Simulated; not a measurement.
Consider a 32-atom cell of (Ru,Ta) started in the hexagonal close-packed structure, site fractions Ru 0.500, Ta 0.500, short-range order 0.00 among the nearest mixed sites of the first mixed sublattice (0 is random, a negative value favours unlike neighbours), space group P1 at the end. The cell and atoms were first relaxed from the close-packed sites with a learned potential, which gave this distorted start for the full PBE relaxation:

```
CELL_PARAMETERS angstrom
      1.56840    -6.83163    -4.56565
     -1.56984     6.78122    -4.48081
      7.88174     2.30065     4.55132
ATOMIC_POSITIONS crystal
  Ru 0.56530 0.34040 0.14358
  Ta 0.33812 0.47875 0.05674
  Ta 0.81774 0.96418 0.04905
  Ta 0.28885 0.94682 0.50149
  Ru 0.56249 0.59270 0.40515
  Ru 0.07767 0.10279 0.41322
  Ru 0.31654 0.71359 0.28272
  Ru 0.80898 0.21433 0.28472
  Ru 0.06927 0.84611 0.15689
  Ta 0.55402 0.08964 0.89725
  Ta 0.28992 0.22349 0.75490
  Ru 0.55299 0.84697 0.65298
  Ru 0.04763 0.34409 0.65818
  Ru 0.80327 0.46833 0.53019
  Ta 0.05771 0.59172 0.90609
  Ru 0.82763 0.73272 0.79196
  Ta 0.43628 0.19589 0.34013
  Ru 0.17135 0.27962 0.20801
  Ru 0.70693 0.78282 0.23196
  Ta 0.17150 0.76514 0.70540
  Ru 0.45459 0.42172 0.60414
  Ru 0.94136 0.90496 0.59173
  Ta 0.20143 0.50447 0.47455
  Ta 0.69594 0.01440 0.46291
  Ru 0.94645 0.64439 0.34701
  Ta 0.44852 0.90678 0.10465
  Ta 0.18382 0.02848 0.96728
  Ru 0.43160 0.66394 0.85695
  Ta 0.92394 0.14246 0.83311
  Ta 0.68135 0.28264 0.70737
  Ta 0.93917 0.41700 0.11222
  Ta 0.68766 0.54866 0.96747
```

Calculation: PBE (plane waves to 420 eV, PAW). No spin–orbit coupling; the runs are not spin-polarised. Its k-point mesh 5×5×5, Fermi–Dirac width 0.05 eV.

**Question.** Predict the alloy's volume and bond lengths.

**Answer.** 
- volume per atom: 16.16 Å³
- Ru–Ta bonds (within 1.22 times the sum of covalent radii): 2.891 Å on average, from 2.536 to 3.693 (108)
- Ta–Ta bonds (within 1.22 times the sum of covalent radii): 3.094 Å on average, from 2.714 to 3.974 (62)
- Ru–Ru bonds (within 1.22 times the sum of covalent radii): 2.907 Å on average, from 2.599 to 3.465 (51)
- check of the structure type: not passed: over a tenth of the atoms count other neighbours than the ideal type within 1.2 times their shortest bond (scaled by covalent radii), so no mixing enthalpy is given
